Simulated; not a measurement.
A structure of Co-slab on hBN (a run towards one local minimum of the spacing) (facing atoms over hollows or bridges; layers strained to one cell; started ferromagnetic) off equilibrium:

```yaml
crystal:
  lattice:
    - [2.50882, 0.00000, 0.00000]
    - [-1.25441, 2.17270, 0.00000]
    - [0.00000, 0.00000, 27.08500]
  atoms:
    - { symbol: B, position: [0.33333, 0.66667, 0.33229] }
    - { symbol: N, position: [0.66667, 0.33333, 0.33229] }
    - { symbol: Co, position: [0.00000, 0.00000, 0.44674], spin: 1.7 }
    - { symbol: Co, position: [0.33333, 0.66667, 0.52040], spin: 1.7 }
    - { symbol: Co, position: [0.00000, 0.00000, 0.59406], spin: 1.7 }
    - { symbol: Co, position: [0.33333, 0.66667, 0.66771], spin: 1.7 }
```

These are PBE+D3(BJ) (plane waves to 420 eV, PAW) values and carry that method's errors. No spin–orbit coupling. Its k-point mesh 21×21×1, Fermi–Dirac width 0.05 eV. A dipole correction is on.

Problem. What forces act on the atoms (eV/Å, in the order given)?

Solution. 
| atom | Fx | Fy | Fz |
|---|---|---|---|
| B1 | 0.000 | 0.000 | 0.162 |
| N2 | 0.000 | 0.000 | -0.252 |
| Co3 | 0.000 | 0.000 | 0.552 |
| Co4 | 0.000 | 0.000 | -0.616 |
| Co5 | 0.000 | 0.000 | 0.547 |
| Co6 | 0.000 | 0.000 | -0.393 |
